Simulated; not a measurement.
Defect migration in AlRu (Pm-3m): an Al vacancy after a neighbouring Ru atom has hopped into it, which leaves a Ru antisite (Ru on the Al site) beside a Ru vacancy; neutral cell. The atoms near the defect start displaced at random. The numbers are results of PBE, PAW (plane waves to 420 eV), not measurements.

The input:

Input:
```yaml
crystal:
  lattice:
    - [9.01498542, 0.0, 0.0]
    - [0.0, 9.01498542, 0.0]
    - [0.0, 0.0, 9.01498542]
  atoms:
    - { symbol: Ru, position: [0.0175476, 0.0203709, 0.0201428] }
    - { symbol: Al, position: [-0.0028862, 0.006018, 0.3252497] }
    - { symbol: Al, position: [-0.0007285, -0.0008104, 0.6728942] }
    - { symbol: Al, position: [0.0044363, 0.3231005, 0.0036828] }
    - { symbol: Al, position: [-0.0022701, 0.3322491, 0.3302819] }
    - { symbol: Al, position: [-0.0008549, 0.3349206, 0.6644713] }
    - { symbol: Al, position: [-0.000688, 0.6737117, -0.0014812] }
    - { symbol: Al, position: [-0.0011995, 0.6646813, 0.3341976] }
    - { symbol: Al, position: [0.0009459, 0.6668069, 0.6660166] }
    - { symbol: Al, position: [0.3212336, 0.0037609, 0.0026375] }
    - { symbol: Al, position: [0.3428675, -0.0043227, 0.3310242] }
    - { symbol: Al, position: [0.3349231, -0.0012381, 0.664396] }
    - { symbol: Al, position: [0.3311884, 0.3257498, 0.0006007] }
    - { symbol: Al, position: [0.3330857, 0.3268548, 0.3283641] }
    - { symbol: Al, position: [0.334848, 0.334499, 0.6656227] }
    - { symbol: Al, position: [0.3352211, 0.6652974, -0.0016495] }
    - { symbol: Al, position: [0.3350639, 0.6658803, 0.3340451] }
    - { symbol: Al, position: [0.3325444, 0.6672548, 0.6670039] }
    - { symbol: Al, position: [0.6733827, -0.0010169, -0.0018778] }
    - { symbol: Al, position: [0.6652352, -0.0011848, 0.3344431] }
    - { symbol: Al, position: [0.6669597, 0.0000827, 0.6661232] }
    - { symbol: Al, position: [0.6655174, 0.3348554, -0.001678] }
    - { symbol: Al, position: [0.6664548, 0.3344775, 0.3343566] }
    - { symbol: Al, position: [0.6675519, 0.3317373, 0.6667344] }
    - { symbol: Al, position: [0.6668143, 0.6662555, -0.0002478] }
    - { symbol: Al, position: [0.6674656, 0.6673744, 0.3315889] }
    - { symbol: Al, position: [0.6684713, 0.6681332, 0.6676278] }
    - { symbol: Ru, position: [0.1672609, 0.1590887, 0.4932398] }
    - { symbol: Ru, position: [0.170089, 0.1695995, 0.8236675] }
    - { symbol: Ru, position: [0.1665287, 0.5010931, 0.1674289] }
    - { symbol: Ru, position: [0.1674589, 0.4987034, 0.4981501] }
    - { symbol: Ru, position: [0.1659834, 0.4980925, 0.8351164] }
    - { symbol: Ru, position: [0.1696615, 0.8248971, 0.1688139] }
    - { symbol: Ru, position: [0.1662862, 0.8353603, 0.4974822] }
    - { symbol: Ru, position: [0.1697194, 0.8318839, 0.8312765] }
    - { symbol: Ru, position: [0.499711, 0.1661055, 0.1654953] }
    - { symbol: Ru, position: [0.4989335, 0.1670024, 0.4981589] }
    - { symbol: Ru, position: [0.4986017, 0.1658581, 0.8348017] }
    - { symbol: Ru, position: [0.4988466, 0.4984123, 0.1666074] }
    - { symbol: Ru, position: [0.5007919, 0.5004273, 0.4997885] }
    - { symbol: Ru, position: [0.5005719, 0.5006177, 0.8323451] }
    - { symbol: Ru, position: [0.4985242, 0.8351298, 0.165394] }
    - { symbol: Ru, position: [0.5008181, 0.8325908, 0.5000144] }
    - { symbol: Ru, position: [0.5005901, 0.8341154, 0.8334961] }
    - { symbol: Ru, position: [0.8258867, 0.1690158, 0.1683287] }
    - { symbol: Ru, position: [0.8357738, 0.1657628, 0.4974387] }
    - { symbol: Ru, position: [0.8320608, 0.1692931, 0.8309525] }
    - { symbol: Ru, position: [0.8354376, 0.4978623, 0.1652358] }
    - { symbol: Ru, position: [0.832844, 0.500388, 0.4997683] }
    - { symbol: Ru, position: [0.8342765, 0.5002118, 0.8335775] }
    - { symbol: Ru, position: [0.8315211, 0.8312725, 0.1689175] }
    - { symbol: Ru, position: [0.8345487, 0.8339954, 0.4997379] }
    - { symbol: Ru, position: [0.8333749, 0.833215, 0.8327487] }
  symmetry: { detect: false }
basis:
  ecutwfc: 420
  ecutrho_ratio: 4
  xc_grid: 2
kpoints:
  mp_grid: { grid: [2, 2, 2], shift: [0.5, 0.5, 0.5] }
hamiltonian:
  xc: pbe
  dispersion: none
  pseudopotentials: { kind: paw }
scf:
  occupations: { method: fermi_dirac, width: 0.1 }
  n_extra_bands: 39
  lower_state_search: "off"
relax:
  f_tol: 0.025
  max_steps: 70
  adjacent_minimum: "off"
  escape_saddle: false
output:
  forces: true
```

Output (shortened: later set-up and iteration lines, positions, band rows cut):

```
Relaxation: its limit of steps is 70 (relax.max_steps)
WARN dft: RAYON_NUM_THREADS=8 ignored (pool sized by the plan → 8); use --threads N
Pseudopotentials: kind: paw
Pseudopotential: Ru, paw, valence charge 16
Pseudopotential: Al, paw, valence charge 3
Functional definition: PBE
Crystal: 53 atoms, lattice volume = 732.648 Å³
Basis set: ecut = 420 eV, 14243 PW (Γ), exchange–correlation on 128×128×128 points (8 copies of the dense FFT grid, shifted against one another)
Bands: 294, of which v1, the nominal top of the filled ones, is band 255 counted from 1 (254 counted from 0)
Symmetry: 1 space group operations
k-points: 4 of 8 (time reversal used)
Initial density: superposition of atomic densities (neutral atoms: chi_scale 0, normalization atom), corrected by the library's trained network
Initial wavefunctions: pseudopotential atomic-orbital guess
Eigensolver: davidson
Functional: x = pbe(κ = 0.804, μ = 0.2195149727645171), c = pbe(β = 0.06672455060314922)
SCF iter   1: F=—  HF=-172730.836323 eV  |F-HF|=—  |Δ(HF+E_count)|=         —  Δρ=7.92e-3  dr2=1.28e0  ethr=1.77e-3  ⟨swp⟩=7.0  Hψ=4373  notcnv=0  defer=2
all-band conjugate gradients solve this SCF's bands
preconditioner: auto → Kerker (q_TF=auto, 2.568 Å⁻¹)
SCF iter   2: F=—  HF=-172730.786353 eV  |F-HF|=—  |Δ(HF+E_count)|=   5.00e-2  Δρ=4.06e-3  dr2=4.05e-1  ethr=2.50e-4  ⟨swp⟩=1.0  Hψ=1360  notcnv=0  defer=2
SCF iter   3: F=—  HF=-172730.761517 eV  |F-HF|=—  |Δ(HF+E_count)|=   2.48e-2  Δρ=5.86e-4  dr2=1.48e-2  ethr=7.94e-5  ⟨swp⟩=1.0  Hψ=1152  notcnv=0  defer=2
SCF iter   4: F=—  HF=-172730.762546 eV  |F-HF|=—  |Δ(HF+E_count)|=   1.03e-3  Δρ=1.62e-4  dr2=4.29e-4  ethr=2.90e-6  ⟨swp⟩=2.0  Hψ=1395  notcnv=0  defer=2
SCF iter   5: F=—  HF=-172730.762517 eV  |F-HF|=—  |Δ(HF+E_count)|=   2.95e-5  Δρ=4.88e-5  dr2=3.94e-5  ethr=8.41e-8  ⟨swp⟩=2.0  Hψ=2199  notcnv=0  defer=2
SCF iter   6: F=-172730.762510 eV  HF=-172730.762512 eV  |F-HF|=1.95e-6  |Δ(HF+E_count)|=   5.00e-6  Δρ=1.48e-5  dr2=4.27e-6  ethr=3.06e-9  ⟨swp⟩=4.0  Hψ=3490  notcnv=0
SCF 1 converged in 6 iterations: F = -172730.762510 eV  dr2 = 4.27e-6
relax step   1: F+E_penalty+E_count = -172730.76250973 eV  Δ(F+E_penalty+E_count) = +0.000e0 eV  max|allowed force component| = 8.776e-1 eV/Å  Δτ_max = 0.0000 Å  (6 SCF iters, dr2 threshold 1.56e-5 eV, accepted)
density extrapolation: transplant  |δρ|_rms = 5.360e-2 e/Å³  SAD shift = 1.244e-1 e/Å³
SCF 2 converged in 6 iterations: F = -172731.127674 eV  dr2 = 4.38e-6
relax step   2: F+E_penalty+E_count = -172731.12767390 eV  Δ(F+E_penalty+E_count) = -3.652e-1 eV  max|allowed force component| = 3.330e-1 eV/Å  Δτ_max = 0.1530 Å  (6 SCF iters, dr2 threshold 4.81e-5 eV, accepted)
density extrapolation: transplant  |δρ|_rms = 5.379e-2 e/Å³  SAD shift = 7.368e-2 e/Å³
SCF 3 converged in 6 iterations: F = -172731.185710 eV  dr2 = 2.28e-6
relax step   3: F+E_penalty+E_count = -172731.18571024 eV  Δ(F+E_penalty+E_count) = -5.804e-2 eV  max|allowed force component| = 1.347e-1 eV/Å  Δτ_max = 0.1225 Å  (6 SCF iters, dr2 threshold 6.93e-6 eV, accepted)
density extrapolation: transplant  |δρ|_rms = 5.383e-2 e/Å³  SAD shift = 2.604e-2 e/Å³
SCF 4 converged in 6 iterations: F = -172731.194176 eV  dr2 = 2.25e-7
relax step   4: F+E_penalty+E_count = -172731.19417622 eV  Δ(F+E_penalty+E_count) = -8.466e-3 eV  max|allowed force component| = 4.581e-2 eV/Å  Δτ_max = 0.0406 Å  (6 SCF iters, dr2 threshold 2.61e-6 eV, accepted)
density extrapolation: transplant  |δρ|_rms = 5.384e-2 e/Å³  SAD shift = 6.587e-3 e/Å³
SCF 5 converged in 6 iterations: F = -172731.195080 eV  dr2 = 1.16e-8
relax step   5: F+E_penalty+E_count = -172731.19507974 eV  Δ(F+E_penalty+E_count) = -9.035e-4 eV  max|allowed force component| = 5.042e-3 eV/Å  Δτ_max = 0.0113 Å  (6 SCF iters, accepted)
SCF converged after 6 iterations
Free energy (F): -172731.195080 eV
Harris-Foulkes:  -172731.195080 eV  (|F-HF|=7.92e-9)
Internal energy: -172729.804107 eV  (E = F + TS)
E sigma→0 (E₀):  -172730.499593 eV
Entropy (-TS):   -1.390973 eV (-26.245 meV/atom)
Fermi energy:    15.774384 eV
--- Per-component energies (eV) ---
  E_band       = -3505.963073
  E_kinetic    = 14612.648200
  E_local      = -50631.182662  (includes V_loc(G=0)·N_el)
  E_nonlocal   = 9563.518075
  E_hartree    = 18165.361977
  E_xc         = -6216.649544
  E_vxc        = -7262.372752  (∫ρ·V_xc dr)
  E_paw        = -105619.278651  (= ΣΔE_a)
  E_vpaw       = -6119.294049  (= ΣTr[D̂ρ^β])
  E_aug_tail   = -0.004600  (compensation charges beyond the density's cutoff)
  E_ewald      = -52604.216902
  E_smearing   = -1.390973  (= −TS)
  E_closure    = -0.000000  (closes the sum)
  Σ components = -172731.195080   (vs F -172731.195080, Δ=0.00e0)
  [band-id]    e_kinetic+e_local+e_nonlocal+2·e_hartree+e_vxc+e_vpaw+e_augmentation_tail = -3505.963834   (vs E_band -3505.963073, Δ=-7.61e-4)
--- Forces (eV/Å), atoms counted from 1 ---
  atom   1  Ru    -0.00134841    -0.00271943    -0.00176643
  atom   2  Al    -0.00046345    -0.00124305    -0.00064590
  atom   3  Al    -0.00057530    -0.00073603    -0.00143827
  atom   4  Al    -0.00080163    -0.00096710    -0.00089230
  atom   5  Al    -0.00059594     0.00002552     0.00010166
  atom   6  Al    -0.00006663    -0.00016393     0.00067411
  atom   7  Al    -0.00070034    -0.00116337    -0.00080460
  atom   8  Al    -0.00007153     0.00059387    -0.00013954
  atom   9  Al     0.00018211     0.00017997     0.00034632
  atom  10  Al    -0.00041203    -0.00101555    -0.00063490
  atom  11  Al     0.00016742    -0.00031018    -0.00014749
  atom  12  Al    -0.00002375     0.00020572     0.00064200
  atom  13  Al     0.00014127    -0.00024938    -0.00040875
  atom  14  Al     0.00040521     0.00025598     0.00036361
  atom  15  Al    -0.00037571    -0.00046845     0.00054770
  atom  16  Al    -0.00008354     0.00056250     0.00008884
  atom  17  Al    -0.00023959     0.00036223    -0.00022713
  atom  18  Al     0.00062171     0.00074255     0.00061290
  atom  19  Al    -0.00210810    -0.00081583    -0.00053739
  atom  20  Al     0.00055828     0.00016433     0.00001925
  atom  21  Al     0.00016759     0.00044984     0.00017674
  atom  22  Al     0.00057038    -0.00001719     0.00000726
  atom  23  Al     0.00049298    -0.00041990    -0.00038816
  atom  24  Al     0.00066659     0.00056843     0.00073069
  atom  25  Al     0.00030878     0.00015371     0.00023562
  atom  26  Al     0.00064152     0.00072588     0.00052621
  atom  27  Al     0.00008082     0.00007334     0.00019616
  atom  28  Ru    -0.00043659    -0.00033094    -0.00248700
  atom  29  Ru     0.00090978     0.00062859     0.00391643
  atom  30  Ru    -0.00056500    -0.00235431    -0.00068284
  atom  31  Ru     0.00040208     0.00021331     0.00027650
  atom  32  Ru    -0.00024085    -0.00107165    -0.00079110
  atom  33  Ru     0.00066354     0.00504220     0.00174276
  atom  34  Ru    -0.00004125    -0.00098007    -0.00078004
  atom  35  Ru     0.00258809     0.00149772     0.00007069
  atom  36  Ru    -0.00278231    -0.00031218    -0.00045456
  atom  37  Ru    -0.00005403     0.00014746     0.00004720
  atom  38  Ru    -0.00117028    -0.00031281    -0.00054907
  atom  39  Ru     0.00012280     0.00008138     0.00025483
  atom  40  Ru     0.00008770     0.00002803     0.00012135
  atom  41  Ru     0.00022623     0.00017545    -0.00140776
  atom  42  Ru    -0.00083716    -0.00043322    -0.00016543
  atom  43  Ru     0.00008143    -0.00130954     0.00031387
  atom  44  Ru     0.00004632    -0.00033039    -0.00029088
  atom  45  Ru     0.00411397     0.00010036     0.00050961
  atom  46  Ru    -0.00045792    -0.00024188    -0.00110270
  atom  47  Ru     0.00082402     0.00289565     0.00049767
  atom  48  Ru    -0.00059004    -0.00066762    -0.00031983
  atom  49  Ru    -0.00136530     0.00008615     0.00021695
  atom  50  Ru    -0.00043438     0.00024534    -0.00042917
  atom  51  Ru     0.00035090     0.00115471     0.00265519
  atom  52  Ru    -0.00011311    -0.00053918     0.00006025
  atom  53  Ru     0.00151800     0.00180261     0.00152610
  max |Σ_I F_I| component: 1.46e-5 eV/Å
--- Band table ---
  band table: none
--- Relaxed structure (5 steps of the walk, 5 accepted, 0 SCFs on fresh bases) ---
  F+E_penalty+E_count = -172731.19507974 eV   max|allowed force component| = 5.042e-3 eV/Å
```
